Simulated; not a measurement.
Take MgS in the rock salt structure (space group Fm-3m, No. 225) as the base.

```yaml
crystal:
  lattice:
    - [0.00000, 2.61485, 2.61485]
    - [2.61485, 0.00000, 2.61485]
    - [2.61485, 2.61485, 0.00000]
  atoms:
    - { symbol: S, position: [0.00000, 0.00000, 0.00000] }
    - { symbol: Mg, position: [0.50000, 0.50000, 0.50000] }
```

Cartesian axes are those of the cell as printed.

The values are results of PBE, no spin-orbit coupling, not measurements.

Before the change:

- Band gap = 2.76 eV

Modification: a free-standing slab of 1 layer (2 atoms, 2 a layer) is cut normal to the z axis, with 15 Å of vacuum and the in-plane cell held at bulk; forces were under the threshold from the start, so the atoms kept their bulk positions.

Task: What happens to the band gap and gap character?

Result: The band gap shrinks by 0.64 eV to 2.12 eV; the gap character comes out as direct at M.

Stability against distortions was not tested. k-point labels follow each cell's own Brillouin zone.
